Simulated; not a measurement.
SiO2, treated with PBEsol (PAW).

Numerical settings: plane-wave cutoff 520 eV, 8×8×8 k mesh, Fermi–Dirac smearing 0.03 eV, scalar-relativistic PAW data made under PBE.

Starting structure:

```yaml
crystal:
  lattice:
    - [3.56780, 6.18460, 0.00000]
    - [-3.56780, 6.18460, 0.00000]
    - [-3.51200, 0.00000, 6.19113]
  atoms:
    - { symbol: Si, position: [0.67639, 0.04027, 0.92773] }
    - { symbol: Si, position: [0.04027, 0.67639, 0.57227] }
    - { symbol: Si, position: [0.32361, 0.95973, 0.07227] }
    - { symbol: Si, position: [0.95973, 0.32361, 0.42773] }
    - { symbol: Si, position: [0.62404, 0.19194, 0.45923] }
    - { symbol: Si, position: [0.19194, 0.62404, 0.04077] }
    - { symbol: Si, position: [0.37596, 0.80806, 0.54077] }
    - { symbol: Si, position: [0.80806, 0.37596, 0.95923] }
    - { symbol: O, position: [0.50000, 0.00000, 0.00000] }
    - { symbol: O, position: [0.00000, 0.50000, 0.50000] }
    - { symbol: O, position: [0.36630, 0.36630, 0.75000] }
    - { symbol: O, position: [0.63370, 0.63370, 0.25000] }
    - { symbol: O, position: [0.94930, 0.79750, 0.05990] }
    - { symbol: O, position: [0.79750, 0.94930, 0.44010] }
    - { symbol: O, position: [0.05070, 0.20250, 0.94010] }
    - { symbol: O, position: [0.20250, 0.05070, 0.55990] }
    - { symbol: O, position: [0.58700, 0.12060, 0.67180] }
    - { symbol: O, position: [0.12060, 0.58700, 0.82820] }
    - { symbol: O, position: [0.41300, 0.87940, 0.32820] }
    - { symbol: O, position: [0.87940, 0.41300, 0.17180] }
    - { symbol: O, position: [0.25070, 0.67270, 0.52180] }
    - { symbol: O, position: [0.67270, 0.25070, 0.97820] }
    - { symbol: O, position: [0.74930, 0.32730, 0.47820] }
    - { symbol: O, position: [0.32730, 0.74930, 0.02180] }
```

### Question
Into what structure does the relaxation of cell and atoms lead at this level, with the symmetry of the start kept?

### Answer
The volume grows by 2.7 %; final space group C2/c.
```yaml
crystal:
  lattice:
    - [3.66969, 6.43772, -0.51110]
    - [-3.66969, 6.43772, 0.51110]
    - [-4.49920, 0.00000, 6.56769]
  atoms:
    - { symbol: Si, position: [0.66113, 0.06089, 0.88184] }
    - { symbol: Si, position: [0.06089, 0.66113, 0.61816] }
    - { symbol: Si, position: [0.33887, 0.93911, 0.11816] }
    - { symbol: Si, position: [0.93911, 0.33887, 0.38184] }
    - { symbol: Si, position: [0.61081, 0.20516, 0.42893] }
    - { symbol: Si, position: [0.20516, 0.61081, 0.07107] }
    - { symbol: Si, position: [0.38919, 0.79484, 0.57107] }
    - { symbol: Si, position: [0.79484, 0.38919, 0.92893] }
    - { symbol: O, position: [0.50000, 0.00000, 0.00000] }
    - { symbol: O, position: [0.00000, 0.50000, 0.50000] }
    - { symbol: O, position: [0.31830, 0.31830, 0.75000] }
    - { symbol: O, position: [0.68170, 0.68170, 0.25000] }
    - { symbol: O, position: [0.94029, 0.74267, 0.05890] }
    - { symbol: O, position: [0.74267, 0.94029, 0.44110] }
    - { symbol: O, position: [0.05971, 0.25733, 0.94110] }
    - { symbol: O, position: [0.25733, 0.05971, 0.55890] }
    - { symbol: O, position: [0.59847, 0.14873, 0.63772] }
    - { symbol: O, position: [0.14873, 0.59847, 0.86228] }
    - { symbol: O, position: [0.40153, 0.85127, 0.36228] }
    - { symbol: O, position: [0.85127, 0.40153, 0.13772] }
    - { symbol: O, position: [0.19141, 0.74578, 0.52641] }
    - { symbol: O, position: [0.74578, 0.19141, 0.97359] }
    - { symbol: O, position: [0.80859, 0.25422, 0.47359] }
    - { symbol: O, position: [0.25422, 0.80859, 0.02641] }
```

Note: the relaxation could not lower the start's symmetry, so the cell can be a saddle point above a distorted one.
